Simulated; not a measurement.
**Pd interstitial started as a split pair with Pd in fcc Pd**

Calculation: PBE, PAW (plane waves to 420 eV). Details: 32-site cell; 6×6×6 shifted k-points; start: split with Pd along <100>; finite-size errors of tenths of an eV; the relaxation kept the symmetry of the starting site; relaxed from one start, so a lower configuration may exist.

Neighbours after relaxation, in Å: of the emptied site: Pd 1.16, Pd 1.16, Pd 2.67, Pd 2.67, Pd 2.67, Pd 2.67; of the Pd atom: Pd 2.31, Pd 2.43, Pd 2.43, Pd 2.43, Pd 2.43, Pd 2.79; of the Pd atom: Pd 2.31, Pd 2.43, Pd 2.43, Pd 2.43, Pd 2.43, Pd 2.79.

Formation energies E_f are those of the neutral cell. Chemical conditions: host crystal and elements as references (Δμ(Pd) = 0.00 eV; only phases computed here count, gases as isolated molecules at 0 K). Reference phases: Pd: fcc Pd.

The name describes the start; the neighbours show where the atoms ended.

```tsv
charge	moment (μB)	point group	largest move off a lattice site, split pair left out (Å)	E_f, host crystal and elements as references (eV)
0	not spin-polarised	D4h	0.30	4.87
```

Point groups are those of the whole cell at tolerances of 0.03 and 0.1 Å ("near" where only the looser one holds); none is given for unsettled states.
